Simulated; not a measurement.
**Response to strain in MgSe**

Start from MgSe in the rock salt structure (space group Fm-3m, No. 225; a = 5.472 Å). Axes: x, y, z lie along the cube axes.

Strains are applied to the cell and any free atomic positions relax.

Calculations: r2SCAN, without spin-orbit coupling.

Notes on the quantities. pressure: mean of the normal stresses, compression positive.

```json
[
 {"change": "base", "pressure": "-0.01 GPa", "band gap": "2.48 eV", "volume per atom": "20.48 Å³"},
 {"change": "uniaxial strain ε_zz = +0.50 %", "pressure": "-0.33 GPa", "band gap": "2.44 eV", "volume per atom": "20.59 Å³"},
 {"change": "uniaxial strain ε_zz = +1.00 %", "pressure": "(withheld)", "band gap": "(withheld)", "volume per atom": "20.69 Å³"},
 {"change": "uniaxial strain ε_zz = +1.50 %", "pressure": "-0.94 GPa", "band gap": "2.38 eV", "volume per atom": "20.79 Å³"},
 {"change": "uniaxial strain ε_zz = +2.00 %", "pressure": "-1.22 GPa", "band gap": "2.35 eV", "volume per atom": "20.89 Å³"},
 {"change": "uniaxial strain ε_zz = +2.50 %", "pressure": "-1.49 GPa", "band gap": "2.32 eV", "volume per atom": "21.00 Å³"},
 {"change": "uniaxial strain ε_zz = +3.00 %", "pressure": "-1.74 GPa", "band gap": "2.30 eV", "volume per atom": "21.10 Å³"}
]
```

Question: What belongs in the blanks?

Answer: 
- uniaxial strain ε_zz = +1.00 %, pressure: -0.64 GPa
- uniaxial strain ε_zz = +1.00 %, band gap: 2.41 eV

Stability against distortions was not tested.
